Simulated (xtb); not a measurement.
xtb 6.7.1, GFN2-xTB: Ta(Me)(SH)4 ([CH3][Ta]([SH])([SH])([SH])[SH]), 13 atoms. The geometry is a generated start, not checked to be a minimum at this level.

```
Quantity                  Result
-----------------  -------------
run flags                 --grad
method                  GFN2-xTB
--acc                1 (default)
--etemp (K)        300 (default)
basis functions               61
valence electrons             40
```

```xyz
13

Ta    -0.3265     0.2311     0.1424
C      1.4680    -0.7421    -0.8829
H      1.1496    -1.5606    -1.5279
H      2.1561    -1.1460    -0.1380
H      2.0162    -0.0261    -1.4951
S      1.1742     1.5837     1.5547
H      1.8079     0.6316     2.2205
S     -1.6725    -0.8476    -1.6264
H     -2.6593     0.0297    -1.7412
S     -0.9347    -1.2435     1.9870
H     -1.4955    -2.2270     1.2981
S     -1.3806     2.3641    -0.4880
H     -1.3029     2.9528     0.6969
```

Charge 0 and multiplicity 1 are set for this test and not shown to be the ground state.

One run each on 1 thread. Values of broydamp tried: 0.02, 0.05, 0.1, 0.2, 0.4 (default), 0.6, 0.8, 1.

Q: Which value of broydamp needs the fewest SCC iterations, and what happens away from it?

A: Fewest SCC iterations, within one of each other: 0.2 with 16, 0.4 (default) with 15. The count rises to 25 at 0.02. All converge to one solution.

```json
[
 {"broydamp": "0.02", "SCC iterations": "25", "end": "same solution"},
 {"broydamp": "0.05", "SCC iterations": "21", "end": "same solution"},
 {"broydamp": "0.1", "SCC iterations": "18", "end": "same solution"},
 {"broydamp": "0.2", "SCC iterations": "16", "end": "same solution"},
 {"broydamp": "0.4 (default)", "SCC iterations": "15", "end": "same solution"},
 {"broydamp": "0.6", "SCC iterations": "17", "end": "same solution"},
 {"broydamp": "0.8", "SCC iterations": "17", "end": "same solution"},
 {"broydamp": "1", "SCC iterations": "17", "end": "same solution"}
]
```
